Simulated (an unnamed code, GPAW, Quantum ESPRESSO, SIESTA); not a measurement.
TiCo (Pm-3m, 2 atoms in the cell) computed with different codes at matched settings

Relaxation of cell and atoms.

```xyz
2
Lattice="2.9551 0.0000 0.0000 0.0000 2.9551 0.0000 0.0000 0.0000 2.9551" Properties=species:S:1:pos:R:3 pbc="T T T"
Ti     0.0000     0.0000     0.0000
Co     1.4775     1.4775     1.4775
```
Moments meant for the start (each program seeds them in its own way; μB, in the order of the atoms Ti Co): 1.0 3.0.

Shared settings, as the unnamed code writes them: kpoints.mp_grid.grid = 8 8 8; scf.occupations.method = gaussian; scf.occupations.width = 0.1 eV. Potentials and cutoffs stand in the table.

| code | model | final volume (Å³/atom) | size of the net moment (μB/atom) | cutoff |
|---|---|---|---|---|
| unnamed code | PBE, PAW files | 13.35 | 0.47 | 420 eV |
| SIESTA | GGA PBE, numerical atomic orbitals DZP, PseudoDojo PBE standard norm-conserving potentials (rewritten from UPF to PSML) | 12.86 | 0.46 | grid 350 Ry |
| GPAW | PBE, GPAW PAW datasets PBE (gpaw-data 1.0.1) | 13.37 | 0.47 | 850 eV |
| Quantum ESPRESSO | PBE, SSSP 1.1.2 efficiency (PBE) pseudopotentials | 13.31 | 0.00 | 50 Ry |

Quantum ESPRESSO's run ended non-magnetic, while the other three ended with a net moment. Its zero moment is that of the final calculation, on a fresh basis at the last cell, which shows a pressure of about 2.9 GPa in size. The energy there lies above that of the last relaxation step, though a fresh basis at an expanded cell should lower it. So the moment was probably lost only in this final calculation, and the cell relaxed in a magnetic state. Its volume therefore doesn't show how the loss of the moment changes the cell.

On the unnamed code's run: with one magnetic atom in the cell only a parallel order is possible.

The spread over the programs that give each value: final volume within 0.51 Å³/atom; size of the net moment within 0.47 μB/atom.

SIESTA uses small atom-centred bases, whose incompleteness enters pressures, forces and empty levels differently from a plane-wave cutoff. The programs treat the finite-basis stress differently while the cell relaxes: the unnamed code adds an estimate of it.

The starting cell comes from a database of computed structures (which also holds hypothetical and non-ambient phases and stackings), without a prior relaxation at this level. Its lattice was rescaled by a random factor within 2.5 % of one.

Keys are those of the unnamed code.
